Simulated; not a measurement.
Take HgTe in the zinc blende structure (space group F-43m, No. 216; a = 6.6509 Å) as the base.

All numbers come from PBE (PAW; 420 eV plane waves; no SOC).

Base values:

| Item | Value |
|---|---|
| Pressure | 0.0 GPa |
| Band gap | zero |

Modification: the cell is scaled by 0.9552 in all directions, atoms relaxed at fixed cell.

### Question
What happens to the energy relative to the base?

### Answer
The energy grows by 86 meV/atom.

### Question
What does the calculation give for the pressure after the change?

### Answer
The pressure goes from zero to 6.7 GPa.

### Question
Predict the new band gap.

### Answer
The band gap remains zero.

A case with no gap was solved on a k-mesh chosen for an insulator, which is coarse for it. With Hg and Te present, leaving out spin-orbit coupling can change the band edges. The cells carry an imposed strain or load. No phonon test of stability was made. All final runs are without spin polarisation. The zero gap is a property of the material: zinc blende HgTe is a semimetal with inverted bands, and its highest filled and lowest empty levels touch at Γ by symmetry, which uniform compression keeps.
